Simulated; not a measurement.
**A computed series for MoS2: response to strain**

Take MoS2 in the 3R-MoS2 type structure (space group R3m, No. 160; layered, stacked along the Cartesian z axis) as the base.

```
CELL_PARAMETERS angstrom
      1.57661     0.91026     5.99789
     -1.57661     0.91026     5.99789
      0.00000    -1.82051     5.99789
ATOMIC_POSITIONS crystal
  Mo 0.00002 0.00002 0.00002
  S  0.75353 0.75353 0.75353
  S  0.57975 0.57975 0.57975
```

Cartesian axes are those of the cell as printed.

Strains are applied to the cell and any free atomic positions relax; under biaxial strain the out-of-plane vector relaxes too.

Method: PBE-D3(BJ), PAW, 420 eV (no SOC), earlier PAW set.

Candidates:
(a) biaxial strain −2.36 %, plane normal [001], relaxed out of plane
(b) strain tensor (xx, yy, zz, yz, xz, xy) = (−0.17, +1.67, −1.38, −0.79, −0.09, −2.24) %
(c) biaxial strain −2.91 %, plane normal [001], relaxed out of plane
(d) isotropic strain −0.45 %

Notes on the quantities. energy relative to the base: free energy F.

### Question
Order them by energy relative to the base, highest first.

### Answer
(c) biaxial strain −2.91 %, plane normal [001], relaxed out of plane (+27 meV/atom), (a) biaxial strain −2.36 %, plane normal [001], relaxed out of plane (+18 meV/atom), (b) strain tensor (xx, yy, zz, yz, xz, xy) = (−0.17, +1.67, −1.38, −0.79, −0.09, −2.24) % (+13 meV/atom), (d) isotropic strain −0.45 % (+0.8 meV/atom)

No phonon test of stability was made.
